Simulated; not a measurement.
Base system: SnTe in the rock salt structure (space group Fm-3m, No. 225; a = 6.4093 Å). Axes: x, y, z lie along the cube axes.

All numbers come from PBE (PAW, without spin-orbit coupling).

Modification: uniaxial strain ε_zz = +1.50 %, all other strain components held at zero; the atoms relax in the strained cell.

Q: What does the calculation give for the stress after the change?

A: The stress (xx, yy, zz, yz, xz, xy; compression positive) amounts to (-0.05, -0.05, -1.56, 0.00, 0.00, 0.00) GPa.

Q: Estimate the effect on the energy relative to the base.

A: The energy goes up by 2.5 meV/atom.

No phonon test of stability was made.
